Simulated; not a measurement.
AlN (Fm-3m, No. 225, 2 atoms in the cell; start mp-1330; high-pressure phase), treated with r²SCAN (plane waves, PAW).

Run with plane-wave cutoff 600 eV, 16×16×16 k mesh, finite displacements, scalar-relativistic PAW data made under PBE.

Cell (relaxed at this level):

```
CELL_PARAMETERS angstrom
      0.00000     2.01890     2.01890
      2.01890     0.00000     2.01890
      2.01890     2.01890     0.00000
ATOMIC_POSITIONS crystal
  Al 0.50000 0.50000 0.50000
  N  0.00000 0.00000 0.00000
```

Task: Predict the TO(Γ) frequency, electronic dielectric constant ε∞, zone-centre LO phonon frequency, dielectric constant ε0 (ions relaxed) and Born effective charge (magnitude).

Result: 
- TO(Γ) frequency: 466 cm⁻¹
- electronic dielectric constant ε∞: 4.75
- zone-centre LO phonon frequency: 904 cm⁻¹
- dielectric constant ε0 (ions relaxed): 17.9
- Born effective charge (magnitude): 2.97 e

Note: the relaxation kept the start's symmetry. The phonons at Γ, X and L show no imaginary mode, so the cell is stable against small distortions at these points.

The result took very roughly 2.6 core-minutes.

A start named mp-… is a Materials Project structure, which need not be a measured phase.

The program is an electronic-structure code.
